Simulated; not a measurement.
A structure of LiTaO3 (LiNbO3 type start, 20-atom cell) (held in this type by symmetry, stable or not) off equilibrium:

```
CELL_PARAMETERS angstrom
      2.56698    -4.44614     0.00000
      2.56698     1.48205     4.60543
     -5.13396    -2.96409     4.60543
ATOMIC_POSITIONS crystal
  Li 0.00000 0.43880 0.71940
  Li 0.50000 0.93880 0.21940
  Li 0.00000 0.43880 0.21940
  Li 0.50000 0.93880 0.71940
  Ta 0.00000 0.00200 0.00100
  Ta 0.50000 0.50200 0.50100
  Ta 0.00000 0.00200 0.50100
  Ta 0.50000 0.50200 0.00100
  O  0.69526 0.22725 0.58525
  O  0.19526 0.72725 0.08525
  O  0.18074 0.35124 0.46126
  O  0.68074 0.85125 0.96126
  O  0.12400 0.04650 0.76600
  O  0.62400 0.54650 0.26600
  O  0.80474 0.72725 0.58525
  O  0.30474 0.22725 0.08525
  O  0.31926 0.85125 0.46125
  O  0.81926 0.35125 0.96125
  O  0.87600 0.04651 0.26599
  O  0.37601 0.54650 0.76599
```

These are r2SCAN (plane waves to 500 eV, PAW) values and carry that method's errors. No spin–orbit coupling; the runs are not spin-polarised. Its k-point mesh 4×4×3, Fermi–Dirac width 0.01 eV.

### Question
What forces act on the atoms (eV/Å, in the order given), and what is the pressure?

### Answer
```csv
atom,Fx,Fy,Fz
Li1,0.000,0.000,0.000
Li2,0.000,0.000,0.000
Li3,0.000,0.000,0.000
Li4,0.000,0.000,0.000
Ta5,0.000,0.000,0.925
Ta6,0.000,0.000,0.925
Ta7,0.000,0.000,0.925
Ta8,0.000,0.000,0.925
O9,-0.163,-0.414,-0.308
O10,-0.163,-0.414,-0.308
O11,-0.277,0.348,-0.308
O12,-0.277,0.348,-0.308
O13,0.440,0.066,-0.309
O14,0.440,0.066,-0.309
O15,-0.440,0.066,-0.308
O16,-0.440,0.066,-0.308
O17,0.163,-0.414,-0.308
O18,0.163,-0.414,-0.308
O19,0.278,0.348,-0.309
O20,0.278,0.348,-0.309
```

Pressure: 2.49 GPa.
